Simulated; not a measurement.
A 64-atom cell of Cr on the Ga site in zinc-blende GaP, charge −1, off equilibrium (a step of a relaxation). These are PBE, PAW (plane waves to 420 eV) values and carry that method's errors. 2×2×2 shifted k-points, spin-polarised from a moment of 4 μB. The relaxation began from the geometry relaxed at the charge before, with small random moves. Other starts of this defect can end lower.

```
64
Lattice="11.015 0.000 0.000 0.000 0.000 -11.015 0.000 11.015 0.000" Properties=species:S:1:pos:R:3 pbc="T T T"
Cr    -0.023     0.009    -0.026
Ga     0.020     2.726    -2.752
Ga     2.763     2.786     0.009
Ga     2.776    -0.010    -2.731
P      1.372     4.129    -1.377
P      1.370     1.376    -4.125
P      4.131     1.380    -1.373
P      4.128     4.137    -4.131
Ga    -0.001     5.511    -0.003
Ga    -0.034     8.250    -2.744
Ga     2.777     8.263     0.019
Ga     2.749     5.505    -2.754
P      1.317     9.673    -1.339
P      1.371     6.889    -4.129
P      4.131     6.887    -1.381
P      4.123     9.641    -4.125
Ga     0.000     0.006    -5.501
Ga     0.006     2.778    -8.240
Ga     2.748     2.758    -5.501
Ga     2.742    -0.034    -8.272
P      1.376     4.135    -6.877
P      1.320     1.369    -9.675
P      4.128     1.374    -6.884
P      4.129     4.128    -9.637
Ga    -0.007     5.507    -5.503
Ga    -0.039     8.276    -8.264
Ga     2.754     8.264    -5.510
Ga     2.752     5.510    -8.265
P      1.375     9.640    -6.878
P      1.376     6.886    -9.631
P      4.125     6.882    -6.884
P      4.125     9.641    -9.643
Ga     5.502     0.007     0.000
Ga     5.505     2.750    -2.755
Ga     8.233     2.749    -0.015
Ga     8.243     0.015    -2.718
P      6.883     4.136    -1.377
P      6.881     1.375    -4.131
P      9.649     1.393    -1.354
P      9.637     4.129    -4.125
Ga     5.510     5.512     0.000
Ga     5.503     8.261    -2.748
Ga     8.237     8.291     0.006
Ga     8.255     5.512    -2.749
P      6.881     9.642    -1.378
P      6.887     6.884    -4.129
P      9.639     6.886    -1.371
P      9.635     9.638    -4.131
Ga     5.509     0.005    -5.504
Ga     5.511     2.751    -8.260
Ga     8.262     2.753    -5.511
Ga     8.233     0.016    -8.253
P      6.886     4.133    -6.884
P      6.883     1.381    -9.642
P      9.636     1.373    -6.883
P      9.634     4.128    -9.637
Ga     5.501     5.513    -5.504
Ga     5.500     8.259    -8.259
Ga     8.255     8.261    -5.505
Ga     8.257     5.505    -8.256
P      6.881     9.644    -6.882
P      6.884     6.883    -9.632
P      9.637     6.888    -6.878
P      9.659     9.649    -9.693
```

**Question.** Which atoms (counted from 1) feel the largest forces, and how much energy is released by the end of this relaxation?

**Answer.** 
```
atom     Fx     Fy     Fz  size (eV/Å)
----  -----  -----  -----  -----------
P13    0.60  -0.49  -0.17         0.79
Ga11  -0.51   0.12  -0.46         0.70
Ga20  -0.26   0.61  -0.18         0.68
Ga52   0.46  -0.34  -0.33         0.66
Ga3   -0.35  -0.44   0.19         0.59
```
Relaxation lowers the energy by 0.20 eV.
